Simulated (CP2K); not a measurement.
Worked example: self-consistent single point of the (001) slab of KCl (cut from a parent of space group no. 225; 4 atoms in the cell) in CP2K.

Computed with PBE, GPW, DZVP-MOLOPT-SR-GTH basis, GTH-PBE potentials (GTH_POTENTIALS) (CP2K).

The change in words: vacuum of 6 angstrom (first run: 14 Å); SURFACE_DIPOLE_CORRECTION: default → T. Reference geometry:
```
KCl
1.0
    4.43436     0.00000     0.00000
   -4.43436     4.43436     0.00000
    0.00000     0.00000    17.13550
Cl K
2 2
Direct
  0.00000   0.50000   0.59149
  0.00000   0.00000   0.40851
  0.00000   0.00000   0.59149
  0.00000   0.50000   0.40851
```

Reference input (self-consistent single point, DFT PBE, GPW, DZVP-MOLOPT-SR-GTH basis, GTH-PBE potentials (GTH_POTENTIALS)): CUTOFF = 500 Ry; REL_CUTOFF = 40 Ry; SMEAR/METHOD = FERMI_DIRAC; ELECTRONIC_TEMPERATURE = 232.09 K; KPOINTS/SCHEME = MONKHORST-PACK 4 4 1; GAMMA_CENTERED = T; XC_FUNCTIONAL = PBE; Cl/BASIS_SET = DZVP-MOLOPT-SR-GTH-q7; Cl/POTENTIAL = GTH-PBE-q7; K/BASIS_SET = DZVP-MOLOPT-SR-GTH-q9; K/POTENTIAL = GTH-PBE-q9; METHOD = GPW. This run's input differs from it in these lines:

```diff
@@ -11,2 +11,4 @@
     POTENTIAL_FILE_NAME GTH_POTENTIALS
+    SURFACE_DIPOLE_CORRECTION T
+    SURF_DIP_DIR Z
     &QS
@@ -63,3 +65,3 @@
     &CELL
-      ABC 4.43435900 6.27113064 17.13549600
+      ABC 4.43435900 6.27113064 9.13548700
       ALPHA_BETA_GAMMA 90.00000000 90.00000000 135.00000000
@@ -69,6 +71,6 @@
       SCALED
-      Cl       0.00000000     0.50000000     0.59149100
-      Cl       0.00000000     0.00000000     0.40850900
-      K        0.00000000     0.00000000     0.59149100
-      K        0.00000000     0.50000000     0.40850900
+      Cl       0.00000000     0.50000000     0.67161000
+      Cl       0.00000000     0.00000000     0.32839000
+      K        0.00000000     0.00000000     0.67161000
+      K        0.00000000     0.50000000     0.32839000
     &END COORD
```

The program printed (abridged):

```
 SCF WAVEFUNCTION OPTIMIZATION

  Step     Update method      Time    Convergence         Total energy    Change

 *******************************************************************************
 *   ___                                                                       *
 *  /   \                                                                      *
 * [ABORT]                                                                     *
 *  \___/       Dipole correction needs more vacuum space above the surface    *
 *    |                                                                        *
   [... lines left out ...]
 * / \                                                    surface_dipole.F:207 *
 *******************************************************************************

 ===== Routine Calling Stack =====

            9 calc_dipsurf_potential
            8 qs_ks_build_kohn_sham_matrix
            7 rebuild_ks_matrix
            6 qs_ks_update_qs_env
            5 scf_env_do_scf_inner_loop
            4 scf_env_do_scf
            3 qs_energies
            2 qs_forces
            1 CP2K
Abort(1) on node 0 (rank 0 in comm 0): application called MPI_Abort(MPI_COMM_WORLD, 1) - process 0
```

The program stopped with an error. 

The starting cell has typed, rounded lattice constants, without a prior relaxation at this level. The slab is cut from that crystal, and its faces are unrelaxed. Its lattice was rescaled by up to half a per cent. Values carry the incompleteness of an atom-centred basis.
